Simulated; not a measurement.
(CdS)n/(MgSe)m (11-20) superlattices, wurtzite type

Atoms and period relaxed at a fixed in-plane lattice; gaps on the mesh and listed points. Materials are held in the type named, stable or not.

These are PBE (plane waves to 420 eV, PAW) values and carry that method's errors. Scalar-relativistic, without spin–orbit coupling; PBE gaps are too small against experiment.

```json
[
 {"n/m": "2/6", "in-plane lattice": "CdS", "period (Å)": "17.07", "PBE gap (eV)": "2.10"},
 {"n/m": "3/3", "in-plane lattice": "CdS", "period (Å)": "12.72", "PBE gap (eV)": "1.76"},
 {"n/m": "5/1", "in-plane lattice": "CdS", "period (Å)": "12.62", "PBE gap (eV)": "1.35"},
 {"n/m": "6/4", "in-plane lattice": "CdS", "period (Å)": "21.17", "PBE gap (eV)": "1.53"},
 {"n/m": "7/7", "in-plane lattice": "CdS", "period (Å)": "29.71", "PBE gap (eV)": "1.52"}
]
```
